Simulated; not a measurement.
A 47-atom cell of Ru vacancy + Hf on the Ru site in hcp Ru, charge 0, off equilibrium (a step of a relaxation). Calculation: PBE, PAW (plane waves to 420 eV). 4×4×4 shifted k-points, no spin polarisation. The relaxation began from host sites. No random moves were made, so the site's symmetry is held. Other starts of this defect can end lower.

```
47
Lattice="8.164 0.000 0.000 0.000 9.427 0.000 0.000 0.000 8.586" Properties=species:S:1:pos:R:3 pbc="T T T"
Hf     0.000     3.045     3.096
Ru     1.377     0.715     3.243
Ru     1.403     3.962     0.980
Ru     0.000     1.520     5.448
Ru     0.000     3.110     7.500
Ru     1.335     0.808     7.552
Ru     1.369     3.932     5.402
Ru     0.000     6.282     1.065
Ru     0.000     7.876     3.231
Ru     1.376     5.554     3.216
Ru     1.352     8.650     1.073
Ru     0.000     6.282     5.367
Ru     0.000     7.894     7.517
Ru     1.349     5.529     7.496
Ru     1.369     8.639     5.392
Ru     2.746     1.569     1.081
Ru     2.790     3.129     3.213
Ru     4.082     0.750     3.232
Ru     4.082     3.948     1.056
Ru     2.705     1.564     5.365
Ru     2.718     3.117     7.516
Ru     4.082     0.783     7.510
Ru     4.082     3.919     5.381
Ru     2.700     6.308     1.063
Ru     2.721     7.850     3.219
Ru     4.082     5.518     3.224
Ru     4.082     8.645     1.072
Ru     2.728     6.293     5.375
Ru     2.727     7.863     7.520
Ru     4.082     5.502     7.508
Ru     4.082     8.646     5.375
Ru     5.418     1.569     1.081
Ru     5.375     3.129     3.213
Ru     6.787     0.715     3.243
Ru     6.761     3.962     0.980
Ru     5.459     1.564     5.365
Ru     5.446     3.117     7.516
Ru     6.829     0.808     7.552
Ru     6.795     3.932     5.402
Ru     5.464     6.308     1.063
Ru     5.444     7.850     3.219
Ru     6.788     5.554     3.216
Ru     6.812     8.650     1.073
Ru     5.436     6.293     5.375
Ru     5.438     7.863     7.520
Ru     6.815     5.529     7.496
Ru     6.795     8.639     5.392
```

**Question.** Which atoms (counted from 1) feel the largest forces, and how much energy is released by the end of this relaxation?

**Answer.** 
```
atom     Fx     Fy     Fz  size (eV/Å)
----  -----  -----  -----  -----------
Ru17  -0.54   0.17   0.17         0.59
Ru33   0.54   0.17   0.17         0.59
Ru4    0.00   0.35  -0.43         0.56
Ru10  -0.16  -0.45   0.13         0.49
Ru42   0.16  -0.45   0.13         0.49
```
Relaxation lowers the energy by 0.10 eV.
